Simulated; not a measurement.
The starting structures come from a database of crystals and need not be the phases stable at ambient conditions.

# Evanescent states of ZnCl₂ (P4_2/nmc, not sure to be the ambient phase, 6 atoms a cell, 24.3 Å³ an atom) along the normal of (110)

Level of theory: PBEsol (plane waves, PAW).

The gap is the functional's own, uncorrected, and κ follows it; spin-orbit coupling is left out. Mid-gap values are interpolated between the computed energies.

Energies count from the valence-band top; κ is the least over a 6×4 mesh across the current.

```
E (eV)  κ (1/Å)  where
------  -------  -----
0.09      0.116      Γ
0.27      0.189      Γ
0.45      0.232      Γ
0.63      0.261      Γ
0.81      0.281      Γ
0.99      0.296      Γ
1.17      0.305      Γ
1.35      0.311      Γ
1.53      0.314      Γ
1.71      0.314      Γ
1.89      0.311      Γ
2.07      0.305      Γ
2.25      0.297      Γ
2.43      0.286      Γ
2.61      0.272      Γ
2.79      0.254      Γ
2.97      0.233      Γ
3.15      0.205      Γ
3.33      0.169      Γ
3.51      0.118      Γ
```

Q: How thick must the barrier be to attenuate the transmission by 10^4 when the electrodes' Fermi level lies at 3.33 eV, and what attenuation does that film give at 2.97 eV?

A: d = 4 ln 10 / (2 × 0.169) = 27.2 Å. At 2.97 eV it gives 4 × 0.233/0.169 = 5.5 decades.
